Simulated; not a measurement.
**CdTe, pressure series**

The reference is CdTe in the rock salt structure (space group Fm-3m, No. 225; a = 6.125 Å).

Cell and atoms are relaxed at each pressure.

All numbers come from PBE/PAW, without spin-orbit coupling.

```tsv
pressure (GPa)	volume per atom (Å³/atom)
-2	30.156
-1	29.393
0	28.726
0.3	28.542
0.7	28.311
1.5	?
5	26.338
7.5	25.477
10	24.745
```

**Question.** Fit the third-order Birch–Murnaghan form P(V) = (3B₀/2)[(V₀/V)^(7/3) − (V₀/V)^(5/3)]·[1 + (3/4)(B₀′ − 4)((V₀/V)^(2/3) − 1)] (squares taken in P) to the rows shown and predict the withheld row.

**Answer.** Least squares on the printed values gives V₀ = 28.728 Å³/atom, B₀ = 46.5 GPa, B₀′ = 4.9; this predicts 27.879 Å³/atom, and the run gives 27.882 Å³/atom, 0.003 higher.

Load acts through the strain it causes; cell and atoms are relaxed under it. Stability against distortions was not tested. Competing high-pressure phases were not computed. All final runs are without spin polarisation. This is not the structure that CdTe has at room temperature and ambient pressure.
